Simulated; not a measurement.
The reference is AlN in the wurtzite structure (space group P6_3mc, No. 186; a = 3.114 Å, c = 4.983 Å).

Structures relaxed with PBEsol, scalar-relativistic without spin-orbit coupling.

Base:

Simulated powder pattern, Co Kα, λ = 1.79026 Å (kinematic, ideal powder, no thermal factors, no anomalous dispersion; the 8 strongest lines at most, above 2 %, up to 2θ = 90°):

```csv
2θ (°),I/Imax (%),hkl
38.77,100,(100)
42.11,62,(002)
44.35,93,(101)
58.57,33,(102)
70.19,60,(110)
78.53,54,(103)
85.37,45,(112)
86.91,16,(201)
```

It is then changed as follows: every lattice vector is shortened by 2.40 %; the atoms relax in the strained cell.

Problem. Where do the lines fall after the change?

Solution. 
Simulated powder pattern, Co Kα, λ = 1.79026 Å (kinematic, ideal powder, no thermal factors, no anomalous dispersion; the 8 strongest lines at most, above 2 %, up to 2θ = 90°):

```csv
2θ (°),I/Imax (%),hkl
39.77,100,(100)
43.19,62,(002)
45.50,93,(101)
60.15,33,(102)
72.18,59,(110)
80.85,54,(103)
87.99,45,(112)
89.61,17,(201)
```

The indices refer to the base's conventional cell; one index is shown for lines that coincide.

Whether these cells are dynamically stable was not tested.
